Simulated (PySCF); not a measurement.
PySCF 2.14.0, BP86/def2-svpd, df: Al(H)2(Cl)(OH2) (O.[AlH2][Cl]), 7 atoms. The geometry is a generated start, not checked to be a minimum at this level.

| Property | Value |
|---|---|
| task | energy |
| method | bp86 |
| basis | def2-svpd |
| two-electron scheme | density fitting |
| mol.max_memory | 3000 MB |
| mf.max_cycle | 100 |
| mf.conv_tol | 1e-09 (default) |
| mf.grids.level | 3 (default) |
| basis functions | 106 |
| grid points | 91376 |

```xyz
7

Al     0.2896    -0.7580    -0.3335
H      0.8823    -1.3871     0.9535
H      1.2993    -0.1795    -1.3654
Cl    -1.5014    -1.4601    -1.0245
O     -0.2498     0.9370     0.4438
H     -1.1325     1.3219     0.5078
H      0.4125     1.5258     0.8184
```

With the defaults (mf.DIIS = CDIIS, mf.diis = true, mf.init_guess = minao, mf.diis_damp = 0, mf.diis_space = 8, mf.level_shift = 0, newton = off) it converges in 12 Fock builds. One run each on 2 threads, 1 BLAS thread, with these changes:
- mf.diis = false
- mf.DIIS = ADIIS
- newton = Hessian by the SCF's own integrals
- mf.level_shift = 1 Hartree
- mf.diis_damp = 0.3
- mf.DIIS = EDIIS
- mf.diis_space = 12
- mf.init_guess = atom
- mf.init_guess = 1e

### Question
Name the settings that don't reach the solution of the defaults.

### Answer
No convergence: mf.DIIS = EDIIS; mf.diis = false (the run ends without SCF convergence in 100 cycles). The rest reach the solution of the defaults.

```
setting                                      Fock builds             end
-------------------------------------------  -----------  --------------
mf.diis_damp = 0.3                                    11   same solution
the defaults                                          12   same solution
mf.diis_space = 12                                    12   same solution
mf.init_guess = atom                                  12   same solution
mf.init_guess = 1e                                    17   same solution
mf.DIIS = ADIIS                                       18   same solution
newton = Hessian by the SCF's own integrals           25   same solution
mf.level_shift = 1 Hartree                            32   same solution
mf.DIIS = EDIIS                                      101  no convergence
mf.diis = false                                      101  no convergence
```

Under newton the count holds the products with the orbital Hessian.
